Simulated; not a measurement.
Starting structure for OH on the 1x1 (110) surface of 3C silicon carbide (cut with top plane C + Si), one in a 2x2 cell, started at the site 'top Si'.

Host crystal: 3C silicon carbide, with a band gap (PBE, scalar-relativistic without spin-orbit coupling).

```xyz
50
Lattice="6.1943 0.0000 0.0000 0.0000 8.7600 0.0000 0.0000 0.0000 27.0000" Properties=species:S:1:pos:R:3 pbc="T T T"
C      0.0000     3.2273     9.6400
C      0.0000     7.6073     9.6400
C      3.0971     3.2273     9.6400
C      3.0971     7.6073     9.6400
Si     1.5486     2.3762     9.8826
Si     1.5486     6.7562     9.8826
Si     4.6457     2.3762     9.8826
Si     4.6457     6.7562     9.8826
C      1.5486     1.0384    11.1621
C      1.5486     5.4184    11.1621
C      4.6457     1.0384    11.1621
C      4.6457     5.4184    11.1621
Si     0.0000    -0.0299    11.1216
Si     0.0000     4.3501    11.1216
Si     3.0971    -0.0299    11.1216
Si     3.0971     4.3501    11.1216
C      0.0000     3.2647    12.7216
C      0.0000     7.6447    12.7216
C      3.0971     3.2647    12.7216
C      3.0971     7.6447    12.7216
Si     1.5486     2.1693    12.7410
Si     1.5486     6.5493    12.7410
Si     4.6457     2.1693    12.7410
Si     4.6457     6.5493    12.7410
C      1.5486     1.0745    14.2783
C      1.5486     5.4545    14.2783
C      4.6457     1.0745    14.2783
C      4.6457     5.4545    14.2783
Si     0.0000    -0.0209    14.2591
Si     0.0000     4.3591    14.2591
Si     3.0971    -0.0209    14.2591
Si     3.0971     4.3591    14.2591
C      0.0000     3.2281    15.8378
C      0.0000     7.6081    15.8378
C      3.0971     3.2281    15.8378
C      3.0971     7.6081    15.8378
Si     1.5486     2.1597    15.8784
Si     1.5486     6.5397    15.8784
Si     4.6457     2.1597    15.8784
Si     4.6457     6.5397    15.8784
C      1.5486     1.0368    17.3600
C      1.5486     5.4168    17.3600
C      4.6457     1.0368    17.3600
C      4.6457     5.4168    17.3600
Si     0.0000     0.1858    17.1174
Si     0.0000     4.5658    17.1174
Si     3.0971     0.1858    17.1174
Si     3.0971     4.5658    17.1174
O      3.0971     0.1858    18.9200
H      3.6471     0.1858    19.7200
```

Level of theory: PBE (plane waves to 420 eV, PAW).

Set-up: 50 atoms, 7.7 Å thick at the start under the adsorbate (thin: gaps and levels are the slab's own); mesh 3x3x1; 0.01 eV smearing; dipole correction on; 24 atoms held, the rest relaxed; no symmetry held; spin-polarised, no spin-orbit, no U, no dispersion correction. Held atoms (counted from 1): 1, 2, 3, 4, 5, 6, 7, 8, 9, 10, 11, 12, 13, 14, 15, 16, 17, 18, 19, 20, 21, 22, 23, 24.

**Question.** Which atoms move most when this structure relaxes, how far, and what energy is gained?

**Answer.** the energy falls by 2.27 eV. The run ends with a moment of 1.0 μB a cell. At the end it is bonded to Si. In PBE it is, or lies within 0.03 eV of, the lowest of the starts that converged. Moves over a fifth of the largest (Å, atoms counted from 1):

| atom | Δx | Δy | Δz |
|---|---|---|---|
| H50 | -0.10 | -1.93 | -0.94 |
| O49 | -0.02 | -1.07 | -0.09 |

Path of the relaxation:

```
step  E − E_final (eV)
----  ----------------
1                2.266
4                0.418
6                0.187
9                0.133
11               0.068
14               0.010
16               0.000
19               0.000
```
